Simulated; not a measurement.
Hypothetical zinc blende TlBr under a change: tensor shear ε_xy = −2.38 %

Start from TlBr in the zinc blende structure (space group F-43m, No. 216; a = 7.311 Å; a hypothetical phase, not in the database extracts checked). Axes: x, y, z lie along the cube axes.

Perturbation: tensor shear ε_xy = −2.38 % (engineering shear γ = -0.0476), atoms relaxed at fixed cell.

Calculations: plane-wave PAW DFT at the PBEsol level (unnamed code 420 eV), without spin-orbit coupling, earlier PAW set. Settings: 8×8×8 k-points, 0.05 eV Fermi–Dirac smearing.

| quantity | base | changed | shift |
|---|---|---|---|
| volume per atom | 48.84 Å³ | 48.81 Å³ | -0.03 Å³ |
| space group | F-43m (No. 216) | Imm2 (No. 44) | – |
| energy relative to the base (free energy F) | 0 meV/atom | -0.1 meV/atom | -0.1 meV/atom |
| band gap | 2.77 eV | 2.77 eV | 0.00 eV |
| gap character | – | indirect, W → T | – |
| smallest direct gap | 2.91 eV | 2.91 eV | 0.00 eV |
| electron mass | 1.8 mₑ along k, 0.51 mₑ across (at X) | 1.8 mₑ along k, 0.51 mₑ across (at T) | – |
| largest internal atomic displacement | – | 0.033 Å | – |
| stress (xx, yy, zz, yz, xz, xy; compression positive) | – | (-0.01, -0.01, -0.02, 0.00, 0.00, -0.01) GPa | – |

Final structure:

```xyz
2
Lattice="-0.0870 3.6554 3.6554 3.6554 -0.0870 3.6554 3.5684 3.5684 0.0000" Properties=species:S:1:pos:R:3 pbc="T T T"
Br     5.3525     5.3525     5.4504
Tl     0.0000     0.0000     0.0326
```

Cost of the whole job for the changed cell (relaxation, final SCF and bands): roughly 70 core-seconds.

With Tl present, leaving out spin-orbit coupling can change the band edges. The cells carry an imposed strain or load. Masses are band curvatures over ±0.01 Å⁻¹ around the edge. Along k means along the line from Γ to the band edge. No phonon test of stability was made. Labels are those of the standard path for the cell's own space group.
